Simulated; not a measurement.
**Response to strain in ZnGeP2**

The parent structure is ZnGeP2 in the chalcopyrite structure (space group I-42d, No. 122; a = 5.424 Å, c = 10.710 Å). Axes: x, y, z lie along a, b, c of the conventional cell.

Strains are applied to the cell and any free atomic positions relax.

The values are results of PBEsol, no spin-orbit coupling, not measurements.

Notes on the quantities. energy relative to the base: free energy F.

| uniaxial strain ε_xx (%) | energy relative to the base (meV/atom) |
|---|---|
| 0 | 0.0 |
| 0.75 | 0.4 |
| 1.5 | ? |
| 2.25 | 4.0 |
| 3 | 7.0 |

**Question.** Fit ΔE = Aε² + Bε³ (ε in %) to the rows shown and predict the withheld row.

**Answer.** Least squares on the printed values gives A = 0.811 and B = -0.011 meV/atom (largest residual 0.1 meV/atom); this predicts 1.8 meV/atom, and the run gives 1.8 meV/atom, in agreement.

No phonon test of stability was made.
